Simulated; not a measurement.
# bixbyite In2O3: the defect Zr_In

Method: PBE, PAW (plane waves to 420 eV). The supercell holds 80 host sites (1×1×1 repeats of a cell of 80 atoms), with a 2×2×2 Γ-centred k-point sampling for the final energies. Site at the start: the In site of Wyckoff position 24d (site symmetry C2). Finite-size correction: monopole term and site-potential alignment. Dielectric constants: PBE linear response of the host. Host gap at this level: 0.94 eV. These values are not converged in cell size to better than tenths of an eV. Levels are measured in PBE's own, too narrow, gap. Spin–orbit coupling is left out, which matters little for band edges of O 2p and In 5s character. Each state is the lowest found from its start.

Formation energies E_f are given with the Fermi level at the valence-band maximum. Chemical conditions: In-rich (Δμ(In) = 0.00 eV, Δμ(Zr) = -5.08 eV, bounded by monoclinic ZrO2; only phases computed here count, gases as isolated molecules at 0 K); O-rich (Δμ(In) = -3.89 eV, Δμ(Zr) = -10.26 eV, bounded by monoclinic ZrO2; only phases computed here count, gases as isolated molecules at 0 K). Reference phases: In: tetragonal indium, Zr: hcp Zr.

Charges with a result: +1, 0, −1. Others weren't obtained, and one of them could lie lower, also by skipping a charge.

```tsv
charge	moment (μB)	point group	largest move off a lattice site (Å)	image correction with alignment (eV)	E_f, In-rich (eV)	E_f, O-rich (eV)
+1	not spin-polarised	C2	0.13	0.20	-1.66	-0.36
0*	quenched	C2	0.14	–	–	–
−1†	not spin-polarised	–	0.14	0.01	–	–
```

* At this level the carrier isn't localised at the defect: at charge 0 electrons occupy the conduction band. Such a state is shallow or no state of the defect, and this cell gives it no level.

† Not settled in this cell, so no level is given: charge −1: carriers not clearly localised, level within 0.1 eV of a band edge or past it.

Point groups are those of the whole cell at tolerances of 0.03 and 0.1 Å ("near" where only the looser one holds); none is given for unsettled states.

Starting moments that weren't kept: charge 0 began with 1 μB and ended with 0.0.

Flagged in the runs: a doubtful potential alignment, a host whose relaxation on this sampling wasn't shown to rest, host ions not shown at rest.

All states together cost roughly 2.1 core-hours.
